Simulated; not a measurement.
Band offset of AlP/GaP (001) on GaAs by the potential line-up, from a (001) superlattice of 8 double layers of AlP and 4 of GaP (both in the zinc blende type), in-plane lattice that of GaAs; the cell holds Al8P12Ga4. Offsets are the edge of GaP less that of AlP.

Methods: PBE (plane waves to 420 eV, PAW); HSE06 (plane waves to 420 eV, PAW). Geometries and values that name no level are of the first. Scalar-relativistic, without spin–orbit coupling; PBE gaps are too small against experiment. Its k-point mesh 6×6×1, Fermi–Dirac width 0.01 eV. HSE06 ran on meshes of its own (5×5×4); its edges and gaps are taken over the mesh and over extra points off it, mostly where PBE has its edges.

```tsv
quantity (eV)	AlP	GaP
valence edge over the bulk's mean potential (HSE06)	2.177	2.800
conduction edge over the same (HSE06)	4.045	4.474
```

In the superlattice the mean electrostatic potential energy in GaP lies -0.131 eV against that in AlP (PBE).

Question: Work out the offsets.

Answer: Valence: 2.800 − (2.177) + (-0.131) = +0.49 eV. Conduction: 4.474 − (4.045) + (-0.131) = +0.30 eV.
